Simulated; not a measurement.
Consider a 32-atom cell of (Pb,Sn)Se started in the rock salt structure, site fractions Pb 0.625, Sn 0.375, short-range order -0.07 in the first shell of the mixed sites (0 is random, a negative value favours unlike neighbours), space group C2 at the end. Its start:

```
CELL_PARAMETERS angstrom
     -6.15358     6.15363     6.15357
      6.15376    -6.15364     6.15376
      6.15357     6.15363    -6.15358
ATOMIC_POSITIONS crystal
  Sn 0.99999 0.25000 0.75001
  Pb 0.00003 0.50013 0.50163
  Pb 0.00004 0.75075 0.24924
  Pb 0.24837 0.99987 0.74997
  Sn 0.99998 0.99945 0.99943
  Sn 0.25000 0.25000 0.50000
  Pb 0.24994 0.49923 0.24925
  Pb 0.50076 0.74925 0.74996
  Sn 0.24887 0.74946 0.99941
  Pb 0.50075 0.00077 0.50006
  Pb 0.49924 0.25000 0.25076
  Sn 0.75057 0.50055 0.75002
  Pb 0.49923 0.49996 0.99919
  Sn 0.75059 0.75054 0.50113
  Pb 0.75081 0.00004 0.25077
  Pb 0.75087 0.25000 0.99913
  Se 0.49999 0.75000 0.25001
  Se 0.49840 0.99837 0.00001
  Se 0.49978 0.25142 0.74835
  Se 0.74999 0.50163 0.25160
  Se 0.50144 0.50003 0.50142
  Se 0.75144 0.75000 0.99856
  Se 0.75286 0.99983 0.74982
  Se 0.00165 0.24858 0.25022
  Se 0.75143 0.25142 0.50289
  Se 0.00018 0.50017 0.99714
  Se 0.99855 0.75000 0.75145
  Se 0.24858 0.99997 0.24856
  Se 0.99995 0.00141 0.50140
  Se 0.24711 0.24858 0.99857
  Se 0.24860 0.49859 0.75005
  Se 0.25002 0.75000 0.49998
```

The mixing enthalpy is taken against the end members in the rock salt type (which need not be the stable form of SnSe), relaxed in the same cell and mesh, with SnSe held in the symmetric form, which may not be a minimum.

All values below come from PBE (plane waves to 420 eV, PAW). Scalar-relativistic, without spin–orbit coupling; with elements this heavy it can move edges by tenths of an eV. Its k-point mesh 3×3×3, Fermi–Dirac width 0.01 eV.

```csv
end member,weight,volume per atom (Å³)
PbSe,0.625,30.14
SnSe,0.375,27.82
```

Q: Predict the alloy's volume, bond lengths, mixing enthalpy and gap.

A: 
| Quantity | Result |
|---|---|
| volume per atom | 29.27 Å³ |
| Pb–Se bonds | 3.097 Å on average, from 3.075 to 3.128 (60) |
| Se–Sn bonds | 3.057 Å on average, from 3.037 to 3.089 (36) |
| mixing enthalpy per site of the mixed sublattice | 7 meV |
| departure of the mean lattice parameter from Vegard's line | under 0.15 %, inside the noise of the relaxations |
| PBE gap over the mesh and listed points off it | closed or nearly so |
